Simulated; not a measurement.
CsSnBr₃ (Pm-3m): ε∞ = 6.356, static ε₀ = 101.5, effective LO energy 17.4 meV, electron mass 0.274 mₑ (band masses from PBE without spin–orbit coupling, which would split the degenerate Sn 5p conduction-band edge and change the electron mass, rigid bands in cell and atoms relaxed with PBE; dielectric constants and zone-centre modes from PBE run with an electronic-structure code on its own relaxed cell).

Problem. Work out the Fröhlich coupling α = (1/ε∞ − 1/ε₀) √(m Ry/ħω_LO) and what it means for transport at 300 K.

Solution. 1/ε∞ − 1/ε₀ = 0.147 and √(m × 13.606 eV/ħω) = 14.6, so α = 2.16; in weak coupling the polaron mass is about m(1 + α/6). By Feynman's variational polaron with Hellwarth and Biaggio's mobility, the polar-phonon-limited mobility is 50 cm²/(V·s) at 300 K (64 at 200 K, 43 at 400 K).

Model: isotropic Fröhlich coupling of one parabolic band to one effective longitudinal optical (LO) phonon, from the dielectric constants and phonon modes at the zone centre, chosen so that α equals the sum over the polar modes. Acoustic, nonpolar, intervalley and impurity scattering are left out, and they lower the mobility further; with several valleys or bands the averaged mass is a rough stand-in. Semilocal functionals tend to overestimate ε∞, which makes α low and the mobility high.

CsSnBr3 (Pm-3m): a high-temperature phase held by its symmetry.
